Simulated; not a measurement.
**CsPbCl3, response to strain**

Start from CsPbCl$_{3}$ in the cubic perovskite structure (space group Pm-3m, No. 221; a = 5.7356 Å).

Strains are applied to the cell and any free atomic positions relax.

Level of theory: PBE/PAW, spin-orbit coupling left out.

```tsv
isotropic strain (%)	pressure (GPa)
0	0.0
0.6	?
1.2	-0.7
1.8	-1.0
2.4	-1.3
3	-1.6
```

Q: Fit P = P₀ − Bδ + Cδ² with δ = (1 + ε)³ − 1 to the rows shown and predict the withheld row.

A: Least squares on the printed values gives P₀ = 0.0 GPa, B = 19.8 GPa, C = 28.9 GPa (largest residual 0.0 GPa); this predicts -0.4 GPa, and the run gives -0.4 GPa, in agreement.

Whether these cells are dynamically stable was not tested. Many cubic perovskites are stable only at high temperature; tilts and polar distortions were not tested. This is not the structure that CsPbCl3 has at room temperature and ambient pressure.
